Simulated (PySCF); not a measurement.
PySCF 2.14.0, BP86/def2-svp, df: Al(F)(NEtMe)(OMe) (CC[N](C)[Al]([F])[O]C), 19 atoms. The geometry is a generated start, not checked to be a minimum at this level.

| Quantity | Result |
|---|---|
| task | energy |
| method | bp86 |
| basis | def2-svp |
| two-electron scheme | density fitting |
| mol.max_memory | 3000 MB |
| mf.max_cycle | 100 |
| mf.conv_tol | 1e-09 (default) |
| mf.grids.level | 3 (default) |
| basis functions | 171 |
| grid points | 225792 |

```xyz
19

Al    -0.9479    -1.0813     0.4357
F     -1.8234    -1.3850     1.8049
N      0.3771     0.1301     0.5888
C      1.7934    -0.2054     0.5629
C      0.1081     1.5208     0.2378
C      0.6813     2.5152     1.2475
H      2.3351     0.3592     1.3263
H      2.2491     0.0050    -0.4130
H      1.9106    -1.2663     0.7747
H      0.5008     1.7586    -0.7606
H     -0.9812     1.6331     0.2070
H      1.7639     2.5670     1.1788
H      0.2815     3.5063     1.0477
H      0.4038     2.2169     2.2549
O     -1.3938    -1.8795    -0.9316
C     -1.7448    -2.4789    -2.1492
H     -1.3144    -3.4810    -2.2040
H     -2.8298    -2.5521    -2.2254
H     -1.3692    -1.8825    -2.9832
```

With the defaults (mf.DIIS = CDIIS, mf.diis = true, mf.init_guess = minao, mf.damp = 0, mf.diis_start_cycle = 1, mf.diis_damp = 0, mf.diis_space = 8, mf.level_shift = 0) it converges in 15 Fock builds. One run each on 2 threads, 1 BLAS thread, with these changes:
- mf.diis = false
- mf.init_guess = atom
- mf.init_guess = sap
- mf.damp = 0.3, mf.diis_start_cycle = 4
- mf.damp = 0.7, mf.diis_start_cycle = 8
- mf.diis_damp = 0.3
- mf.diis_space = 20
- mf.level_shift = 1 Hartree
- mf.DIIS = EDIIS

Problem. Name the settings that don't reach the solution of the defaults.

Solution. No convergence: mf.DIIS = EDIIS; mf.diis = false (the run ends without SCF convergence in 100 cycles). The rest reach the solution of the defaults.

| setting | Fock builds | end |
|---|---|---|
| mf.diis_damp = 0.3 | 13 | same solution |
| mf.diis_space = 20 | 14 | same solution |
| the defaults | 15 | same solution |
| mf.init_guess = atom | 15 | same solution |
| mf.damp = 0.7, mf.diis_start_cycle = 8 | 15 | same solution |
| mf.damp = 0.3, mf.diis_start_cycle = 4 | 18 | same solution |
| mf.init_guess = sap | 22 | same solution |
| mf.level_shift = 1 Hartree | 44 | same solution |
| mf.DIIS = EDIIS | 101 | no convergence |
| mf.diis = false | 101 | no convergence |
